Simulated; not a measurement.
Results of r²SCANh (PAW) for antifluorite K2S.

Settings: plane-wave cutoff 520 eV, 6×6×6 k mesh, Fermi–Dirac smearing 0.01 eV, scalar-relativistic PAW data made under PBE.

Computed at the level's own relaxed cell.

```xyz
3
Lattice="0.0000 3.7000 3.7000 3.7000 0.0000 3.7000 3.7000 3.7000 0.0000" Properties=species:S:1:pos:R:3 pbc="T T T"
K      1.8500     1.8500     1.8500
K      5.5500     5.5500     5.5500
S      0.0000     0.0000     0.0000
```

Task: List the 11 lowest band energies at Γ above −25 eV (eV, relative to the valence band maximum), grouping those that round alike.

Result: At Γ: -13.55 (×3), -13.31 (×3), -10.39, -0.20 (×3), 3.32.

Note: the run warned that its exchange threshold was loose for the stress.
